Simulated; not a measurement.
A structure of YSi2 (1 0 0) on silicon (1 1 0) (film strained to the substrate, faces as cut) off equilibrium:

```
CELL_PARAMETERS angstrom
      3.86787     0.00000    -0.00561
      3.86787    16.41000    -0.02025
      1.25213     3.16797    25.11136
ATOMIC_POSITIONS crystal
  Si 0.57782 0.14186 0.11803
  Si 0.19995 0.47743 0.12414
  Si 0.89680 0.80603 0.11930
  Si 0.98357 0.22627 0.11829
  Si 0.61567 0.56013 0.12274
  Si 0.32215 0.89000 0.11853
  Si 0.32876 0.98558 0.04067
  Si 0.83646 0.33140 0.04549
  Si 0.48897 0.65328 0.04411
  Si 0.74974 0.06838 0.04370
  Si 0.25823 0.41265 0.04726
  Si 0.91196 0.73505 0.04288
  Si 0.55064 0.11155 0.27298
  Si 0.21091 0.44581 0.27495
  Si 0.87819 0.77976 0.27459
  Si 0.96664 0.19460 0.27339
  Si 0.62656 0.52913 0.27550
  Si 0.29625 0.86287 0.27373
  Si 0.22751 0.95991 0.19573
  Si 0.88773 0.29292 0.19696
  Si 0.54554 0.62810 0.19924
  Si 0.64476 0.04373 0.19548
  Si 0.30164 0.37624 0.19849
  Si 0.96433 0.71122 0.19797
  Si 0.53107 0.08206 0.42659
  Si 0.19604 0.41661 0.42733
  Si 0.86026 0.75016 0.42886
  Si 0.94864 0.16503 0.42636
  Si 0.61168 0.50022 0.42890
  Si 0.27685 0.83353 0.42881
  Si 0.20533 0.93054 0.35086
  Si 0.87258 0.26381 0.35012
  Si 0.53565 0.59820 0.35214
  Si 0.62284 0.01356 0.35002
  Si 0.28844 0.34709 0.35078
  Si 0.95253 0.68151 0.35191
  Si 0.53193 0.05398 0.58206
  Si 0.19002 0.39107 0.57262
  Si 0.81618 0.73467 0.57696
  Si 0.95237 0.13527 0.58136
  Si 0.61148 0.46772 0.58325
  Si 0.23441 0.81230 0.58816
  Si 0.18172 0.90335 0.50631
  Si 0.86377 0.23204 0.50361
  Si 0.51942 0.56924 0.50749
  Si 0.60013 0.98671 0.50459
  Si 0.28119 0.31525 0.50141
  Si 0.93361 0.65359 0.50630
  Y  0.93938 0.66340 0.68375
  Y  0.68958 0.90912 0.67121
  Y  0.42321 0.16331 0.67204
  Y  0.16861 0.41906 0.68089
  Y  0.05956 0.51515 0.81673
  Y  0.80222 0.76702 0.81611
  Y  0.54503 0.00864 0.80927
  Y  0.29184 0.26047 0.80881
  Si 0.30714 0.78200 0.71604
  Si 0.05171 0.02990 0.70862
  Si 0.79600 0.28111 0.71178
  Si 0.55203 0.53376 0.72033
  Si 0.42589 0.64794 0.77206
  Si 0.17087 0.90017 0.76015
  Si 0.91677 0.14613 0.75988
  Si 0.66287 0.39340 0.76611
  Y  0.19671 0.35834 0.94313
  Y  0.95644 0.61004 0.95561
  Y  0.65315 0.86821 0.95203
  Y  0.38637 0.11238 0.94445
  Si 0.46180 0.63071 0.86667
  Si 0.17524 0.87566 0.86413
  Si 0.90067 0.12842 0.85451
  Si 0.70328 0.38030 0.85828
  Si 0.57240 0.49556 0.91317
  Si 0.30176 0.74597 0.91744
  Si 0.02831 0.99521 0.90764
  Si 0.79454 0.24234 0.90582
```

Calculation: PBE (plane waves to 420 eV, PAW). No spin–orbit coupling; the runs are not spin-polarised. Its k-point mesh 7×2×1, Fermi–Dirac width 0.05 eV.

Q: What forces act on the atoms (eV/Å, in the order given), and what is the pressure?

A: 
```
atom      Fx      Fy      Fz
----  ------  ------  ------
Si1   -0.083   0.036  -0.081
Si2   -0.157   0.085  -0.060
Si3   -0.066  -0.092  -0.029
Si4    0.099  -0.006  -0.034
Si5   -0.010  -0.062  -0.053
Si6    0.058  -0.003  -0.014
Si7    0.008  -0.528  -0.068
Si8   -0.154  -0.396  -0.084
Si9   -0.251  -0.390   0.180
Si10   0.162   0.267   0.043
Si11  -0.039   0.512  -0.233
Si12   0.173   0.662  -0.179
Si13  -0.047  -0.032  -0.003
Si14  -0.017   0.013  -0.070
Si15   0.002  -0.018   0.010
Si16   0.000  -0.007   0.014
Si17   0.039  -0.033  -0.019
Si18  -0.026  -0.007  -0.002
Si19  -0.054  -0.026  -0.044
Si20   0.024   0.030  -0.124
Si21  -0.052   0.051  -0.002
Si22  -0.060   0.000  -0.012
Si23  -0.032  -0.069   0.021
Si24   0.075  -0.008   0.031
Si25  -0.029   0.073  -0.034
Si26   0.022   0.060  -0.069
Si27   0.010  -0.013  -0.114
Si28   0.014  -0.036   0.023
Si29  -0.004   0.024   0.205
Si30   0.025   0.083   0.121
Si31  -0.001   0.007  -0.002
Si32  -0.029   0.027   0.004
Si33   0.010   0.058  -0.011
Si34  -0.005  -0.024   0.024
Si35   0.020   0.022   0.013
Si36   0.000   0.047  -0.054
Si37   0.008  -0.633   0.325
Si38   0.015  -0.684   0.118
Si39  -0.253  -0.230   0.026
Si40   0.062   0.566  -0.012
Si41   0.043   0.221   0.248
Si42   0.194   0.628  -0.027
Si43  -0.081   0.018  -0.122
Si44   0.033   0.105   0.159
Si45  -0.040   0.031   0.047
Si46   0.070  -0.034   0.044
Si47   0.001  -0.114  -0.027
Si48   0.021  -0.009  -0.044
Y49    0.181  -0.181   0.154
Y50   -0.063   0.073  -0.394
Y51   -0.105  -0.061  -0.534
Y52   -0.090   0.057  -0.417
Y53    0.173  -0.067  -0.120
Y54    0.081  -0.193  -0.012
Y55   -0.075   0.216   0.034
Y56    0.070   0.036   0.033
Si57   0.103  -0.472   0.242
Si58   0.006   0.112  -0.079
Si59   0.042   0.205  -0.113
Si60   0.162   0.112   0.178
Si61   0.110   0.183   0.062
Si62   0.053  -0.194   1.016
Si63   0.020  -0.162   0.291
Si64   0.138   0.201  -0.104
Y65    0.307   0.266   0.529
Y66    0.406  -0.130   0.214
Y67   -0.038   0.027   0.234
Y68   -0.435  -0.120   0.066
Si69  -0.254   0.077  -0.320
Si70  -0.073   0.153  -0.953
Si71   0.105  -0.127  -0.043
Si72  -0.270   0.006   0.171
Si73  -0.126  -0.304   0.030
Si74   0.010  -0.048   0.015
Si75  -0.058   0.157  -0.079
Si76  -0.080   0.004  -0.131
```

Pressure: -0.29 GPa.
